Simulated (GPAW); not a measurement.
**A series of runs on CaF₂ (Fm-3m, 3 atoms in the cell)**

```yaml
crystal:
  lattice:
    - [0.00000, 2.75802, 2.75802]
    - [2.75802, 0.00000, 2.75802]
    - [2.75802, 2.75802, 0.00000]
  atoms:
    - { symbol: Ca, position: [0.00000, 0.00000, 0.00000] }
    - { symbol: F, position: [0.75000, 0.75000, 0.75000] }
    - { symbol: F, position: [0.25000, 0.25000, 0.25000] }
```

Base run A: PBE, GPAW PAW datasets PBE (gpaw-data 1.0.1) (GPAW), self-consistent single point.

Its settings: mode = pw; ecut = 900 eV; xc = PBE; kpts = 8 8 8; mesh shift (steps) = 0 0 0; occupations.name = fermi-dirac; occupations.width = 0 eV; nbands = -6; convergence.forces = 0.001 eV/Å; convergence.bands = -4; symmetry.symmorphic = false; symmetry.tolerance = 0.0005; maxiter = 120.

The starting cell comes from a database of computed structures (which also holds hypothetical and non-ambient phases and stackings), without a prior relaxation at this level.

ΔF is the free energy per atom less that of run A. 

Run A gave: gap on the mesh (eV) 7.111; k-points 29.

Runs:
- B: kpts = 5 5 5
- C: kpts = 6 6 6
- D: kpts = 7 7 7

Q: What does run B change against A?

A: The free energy hardly moves (within 1 meV/atom) and the gap on the mesh goes from 7.111 to 7.169 eV.

Q: What does run D change against A?

A: The free energy hardly moves (within 1 meV/atom) and the gap on the mesh goes from 7.111 to 7.139 eV.

```
run  ΔF (meV/atom)  gap on the mesh (eV)  k-points
---  -------------  --------------------  --------
A             0.00                 7.111        29
B             0.04                 7.169        10
C             0.04                 7.111        16
D            -0.02                 7.139        20
```
